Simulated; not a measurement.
A self-consistent single point of AuAl2 (I4mm, 3 atoms in the cell) with the unnamed code.

Method of the run: PBE (plane waves, PAW; the unnamed code).

```xyz
3
Lattice="0.0000 3.0150 3.0150 3.0150 0.0000 3.0150 3.0150 3.0150 0.0000" Properties=species:S:1:pos:R:3 pbc="T T T"
Al     1.5075     1.5075     1.5075
Al     4.5225     4.5225     4.5225
Au     0.0000     0.0000     0.0500
```

Reference input (self-consistent single point, DFT, PBE, plane waves, default PAW files): basis.ecutwfc = 420 eV; kpoints.mp_grid.grid = 10 10 10; hamiltonian.xc = pbe; hamiltonian.pseudopotentials = {kind: paw} (the program's default PAW files); scf.occupations.method = fermi_dirac; scf.occupations.width = 0.1 eV. This run's input differs from it in these lines:

Unnamed-code input:
```diff
@@ -10,3 +10,3 @@
 basis:
-  ecutwfc: 420.0
+  ecutwfc: 250.0
 kpoints:
```

The program printed (abridged):

```
SCF iter   1: F=—  HF=-14224.030054 eV  |F-HF|=—  |Δ(HF+E_count)|=         —  Δρ=2.04e-2  dr2=9.03e-2  ethr=1.77e-3  ⟨swp⟩=5.2  Hψ=8543  notcnv=0
all-band conjugate gradients solve this SCF's bands
preconditioner: auto → Kerker (q_TF=auto, 2.394 Å⁻¹)
SCF iter   2: F=—  HF=-14224.002525 eV  |F-HF|=—  |Δ(HF+E_count)|=   2.75e-2  Δρ=8.93e-3  dr2=1.31e-2  ethr=3.61e-4  ⟨swp⟩=3.0  Hψ=4087  notcnv=0  defer=2
   [... lines left out ...]
SCF iter   4: F=—  HF=-14224.002019 eV  |F-HF|=—  |Δ(HF+E_count)|=   1.84e-4  Δρ=3.22e-4  dr2=1.15e-4  ethr=9.35e-6  ⟨swp⟩=2.7  Hψ=2904  notcnv=0  defer=2
SCF iter   5: F=—  HF=-14224.002072 eV  |F-HF|=—  |Δ(HF+E_count)|=   5.28e-5  Δρ=1.31e-4  dr2=1.63e-5  ethr=4.59e-7  ⟨swp⟩=2.0  Hψ=2526  notcnv=0  defer=2
SCF iter   6: F=—  HF=-14224.002101 eV  |F-HF|=—  |Δ(HF+E_count)|=   2.85e-5  Δρ=3.00e-5  dr2=6.56e-7  ethr=6.52e-8  ⟨swp⟩=2.0  Hψ=2539  notcnv=0  defer=2
SCF iter   7: F=-14224.002101 eV  HF=-14224.002101 eV  |F-HF|=3.86e-8  |Δ(HF+E_count)|=  5.69e-10  Δρ=1.05e-5  dr2=5.97e-8  ethr=4.00e-10  ⟨swp⟩=5.9  Hψ=7910  notcnv=0
SCF 1 converged in 7 iterations: F = -14224.002101 eV  dr2 = 5.97e-8
Free energy (F): -14224.002101 eV
Internal energy: -14223.974892 eV  (E = F + TS)
E sigma→0 (E₀):  -14223.988496 eV
Entropy (-TS):   -0.027209 eV (-9.070 meV/atom)
Fermi energy:    11.110903 eV
--- Forces (eV/Å), atoms counted from 1 ---
  atom   1  Al    -0.00000000     0.00000000     0.17186972
  atom   2  Al    -0.00000000     0.00000000     0.17186972
  atom   3  Au     0.00000000     0.00000000    -0.34374919
--- Stress (GPa, compression-positive) ---
        2.755061       0.000000       0.000000
        0.000000       2.755061       0.000000
        0.000000       0.000000       2.682851
  P = ⅓ Tr σ = 2.7310 GPa (27.310 kbar)
  The stress holds the Pulay correction. Without it, at fixed plane waves, as pw.x and ABINIT print it: P = -28.1319 GPa
```

The run converged in 7 iterations. Against the reference run the free energy goes up by 545 meV/atom, the pressure goes from 1.82 to 2.73 GPa and the largest force goes from 0.396 to 0.344 eV/Å.

The starting cell has typed, rounded lattice constants, without a prior relaxation at this level. Its lattice was rescaled by up to half a per cent. One atom was moved a little off its site on purpose. The unnamed code's pressure includes its estimate of the finite-basis (Pulay) stress. Without the estimate this run gives -28.13 GPa. The cutoff lies below the one recommended for these files.
